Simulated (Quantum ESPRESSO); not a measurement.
Troubleshooting Quantum ESPRESSO: a failed run on CdI2 (P-3m1, 15 atoms in the cell). The aim is a self-consistent single point with DFT, PBE, plane waves, GBRV 1.5 ultrasoft (PBE) pseudopotentials.

This input was run:

```fortran
&control
    calculation = 'scf',
    prefix = 'run',
    outdir = './out',
    pseudo_dir = './',
    tprnfor = .true.,
    tstress = .true.,
/
&system
    ibrav = 0,
    nat = 15,
    ntyp = 2,
    ecutwfc = 40,
    ecutrho = 200,
    occupations = 'fixed',
    nbnd = 69,
    input_dft = 'XC-000I-000I-101L-130L-000I-000I',
/
&electrons
    conv_thr = 1.0d-10,
    mixing_beta = 0.7,
/
ATOMIC_SPECIES
Cd   112.4140  cd_pbe_v1.uspp.F.UPF
I    126.9045  i_pbe_v1.uspp.F.UPF
ATOMIC_POSITIONS angstrom
Cd    2.1734136132    1.2548209346   29.4936770277
Cd    0.0000000000    2.5096418693    7.3665079722
Cd    0.0000000000    0.0000000000   14.7462856111
Cd    0.0000000000    0.0000000000   22.1138993889
Cd    0.0000000000    0.0000000000    0.0000000000
I     2.1734136132    1.2548209346   35.1159610458
I     0.0000000000    2.5096418693    1.7442239542
I     2.1734136132    1.2548209346    5.6233898236
I     0.0000000000    2.5096418693   31.2367951764
I     0.0000000000    2.5096418693   16.4879293524
I     2.1734136132    1.2548209346   20.3722556477
I     2.1734136132    1.2548209346   12.9998500458
I     0.0000000000    2.5096418693   23.8603349542
I     0.0000000000    0.0000000000   27.7483472680
I     0.0000000000    0.0000000000    9.1118377320
K_POINTS automatic
6 6 1  0 0 0
CELL_PARAMETERS bohr
   8.2143129690     0.0000000000     0.0000000000
  -4.1071564845     7.1138037058     0.0000000000
   0.0000000000     0.0000000000    69.6556545530
```

Output, abridged:

```
 %%%%%%%%%%%%%%%%%%%%%%%%%%%%%%%%%%%%%%%%%%%%%%%%%%%%%%%%%%%%%%%%%%%%%%%%%%%%%%
     Error in routine matching_shortIDs (1):
     libxc needed for this functional, but it is not linked
 %%%%%%%%%%%%%%%%%%%%%%%%%%%%%%%%%%%%%%%%%%%%%%%%%%%%%%%%%%%%%%%%%%%%%%%%%%%%%%

     stopping ...
```

From the messages shown, name the fault and mend the input.

The fault is a functional that needs a library missing from this build. The string in input_dft asks for Libxc's versions of PBE exchange (101L) and correlation (130L), and this build has no Libxc. PBE itself is also built in, and is used here once the line is dropped. To fix it, use a built-in functional, or a build with Libxc. The program stopped before any SCF iteration.

An input that runs soundly differs in these lines (not the only fix; some lines may just follow from the change or write a value another way):
```diff
-    input_dft = 'XC-000I-000I-101L-130L-000I-000I',
```

With that input, the run converged in 13 iterations: free energy E − TS -16745.5583 eV; top of the valence band (on the code's own zero) 2.80 eV; gap on the k-point mesh 2.31 eV; pressure -0.47 GPa; largest force (vector length) 0.151 eV/Å (DFT, PBE, plane waves, GBRV 1.5 ultrasoft (PBE) pseudopotentials).

On the sound input: the starting cell comes from a database of computed structures (which also holds hypothetical and non-ambient phases and stackings), without a prior relaxation at this level. Its lattice was rescaled by a random factor within 2.5 % of one. Spin-orbit coupling is off.
